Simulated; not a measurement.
# Energy of zinc-blende PbSe (model structure) less that of rock-salt PbSe, by level of theory

No measured value is used here.

| level (code) | value (meV/atom) |
|---|---|
| LDA | 303 |
| PBE | (withheld) |
| PBEsol | 265 |
| r²SCAN | 246 |

What belongs in the gaps?


- PBE, value (meV/atom): 180

Density-functional levels without +SOC have no spin–orbit coupling. Each level is taken at its own relaxed cell. The program's density-functional and Hartree–Fock values are scalar-relativistic unless marked +SOC, with PAW data made under PBE.

A model structure was made by putting elements into a prototype or built by hand; it is no filed structure, need not be a known phase, and can be a saddle point held by its symmetry.
